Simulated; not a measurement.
## 5 layers of MoSe2, started at parallel, shifted by (2/3,1/3) (MoSe2 trigonal-prismatic (1H); facing atoms over hollows or bridges)

Computed with PBE+D3(BJ) (plane waves to 420 eV, PAW). No spin–orbit coupling; the runs are not spin-polarised; PBE gaps are too small against experiment. Its k-point mesh 12×12×1, Fermi–Dirac width 0.01 eV. A dipole correction is on.

The gap between facing atomic planes comes out as 3.00, 3.00, 2.99, 3.01 Å. The step of the vacuum level across the stack (top less bottom) comes out as +0.29 eV, the PBE gap over the mesh and listed points off it is 0.79 eV, indirect (lowest direct gap 1.26 eV) and the valence and conduction edges under the vacuum level of the lower face comes out as 4.69 and 3.90 eV.

```
CELL_PARAMETERS angstrom
      3.28228     0.00000     0.00000
     -1.64114     2.84254     0.00000
      0.00000     0.00000    47.10000
ATOMIC_POSITIONS crystal
  Se 0.66667 0.33333 0.19512
  Mo 0.33333 0.66667 0.23065
  Se 0.66667 0.33333 0.26618
  Se 0.33333 0.66667 0.32997
  Mo 0.00000 0.00000 0.36542
  Se 0.33333 0.66667 0.40094
  Se 0.00000 0.00000 0.46455
  Mo 0.66667 0.33333 0.49998
  Se 0.00000 0.00000 0.53549
  Se 0.66667 0.33333 0.59906
  Mo 0.33333 0.66667 0.63451
  Se 0.66667 0.33333 0.67003
  Se 0.33333 0.66667 0.73385
  Mo 0.00000 0.00000 0.76934
  Se 0.33333 0.66667 0.80490
```
